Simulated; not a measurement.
DFT, PBE0, plane waves, its norm-conserving files: diamond-structure Si, atoms displaced (Si64), 64 atoms. Basis and mesh were picked for this test and aren't claimed converged.

Input:
```yaml
crystal:
  lattice:
    - [10.862, 0.0, 0.0]
    - [0.0, 10.862, 0.0]
    - [0.0, 0.0, 10.862]
  atoms:
    - { symbol: Si, position: [0.001389, 0.996375, 0.000039] }
    - { symbol: Si, position: [0.129303, 0.12369, 0.129899] }
    - { symbol: Si, position: [0.997929, 0.247701, 0.251185] }
    - { symbol: Si, position: [0.125008, 0.375147, 0.37695] }
    - { symbol: Si, position: [0.249867, 0.003965, 0.249356] }
    - { symbol: Si, position: [0.374248, 0.126805, 0.376184] }
    - { symbol: Si, position: [0.246493, 0.251766, 0.998593] }
... (54 lines of coordinates left out) ...
    - { symbol: Si, position: [0.870359, 0.628433, 0.878081] }
    - { symbol: Si, position: [0.747269, 0.753144, 0.49751] }
    - { symbol: Si, position: [0.874036, 0.876508, 0.626731] }
kpoints:
  mp_grid: { grid: [1, 1, 1] }
hamiltonian:
  xc: pbe0
  pseudopotentials: { kind: nc, source: dft }
scf:
  occupations: { method: fixed }
  exx: { scdm_threshold: 0.02 }
output:
  forces: true
```

```bash
OMP_NUM_THREADS=88 DFT_TIMINGS=1 dft run --backend cpu --threads 88 --max-ram 200GiB --events-out run.ndjson --runs-dir run.runs --progress --plain run.yaml
```

The program reports k-points after symmetry: 1, bands at the start: 192, electrons: 256, plane waves at Γ: 31463, cutoff (eV): 489.805, FFT grid: 80×80×80, symmetry operations: 1.

Machine: one whole node, AMD EPYC (Zen 5), 96 cores on 1 socket, no SMT, 12 L3 cache groups.

On 88 threads this takes 9.8 s. Wall times, medians of two to five repeats, each run alone on the node (launch to exit). Unless noted, each process is bound to its own block of adjacent cores. The build: release build for x86-64 with AVX-512, one process with threads; another build can shift the numbers. Scratch files lie in a memory file system.

**Question.** Speed this job up; the result has to stay within 1.0 meV/atom in energy, 10 meV/Å in forces (largest component). Keep to 88 cores.

**Answer.** One answer among several that fit: going from scf.exx.scdm_threshold = 0.02 to scf.exx.scdm_threshold = not set, one of the fastest of the measured ones that keep the result.

```diff
-  exx: { scdm_threshold: 0.02 }
```

Time: 9.8 s to 4.7 s (2.1× as fast). The largest move is in building exact exchange (ace_build): 2.6 s to 0.27 s. SCF iterations (all cycles of the run, searches included) go from 47 to 22; applications of H to a band go from 31338 to 16687; exchange builds go from 10 to 3. These two results differ by: energy 0.11 meV/atom, forces (largest component) 0.50 meV/Å. Others tried: scf.exx.build = pair_densities, scf.exx.ecutfock_ratio = 1, scf.exx.scdm_threshold = not set (4.7 s); scf.exx.warmup_dr2_ratio = 0.1, scf.exx.scdm_threshold = not set (4.7 s); scf.exx.build = pair_densities, scf.exx.scdm_threshold = not set (4.7 s); scf.exx.energy_threshold = 0.001 eV, scf.exx.scdm_threshold = not set (4.7 s); scf.exx.energy_threshold = 1e-07 eV, scf.exx.scdm_threshold = not set (4.7 s); scf.exx.build = auto_tight, scf.exx.scdm_threshold = not set (4.8 s); scf.exx.build = pair_densities, scf.exx.ecutfock_ratio = 2, scf.exx.scdm_threshold = not set (5.5 s); scf.exx.build = pair_densities, scf.exx.ecutfock_ratio = 4, scf.exx.scdm_threshold = not set (6.9 s); scf.exx.scdm_threshold = 0 (9.6 s); scf.exx.scdm_threshold = 0.004 (10.0 s). Repeats scatter by up to 10 %.
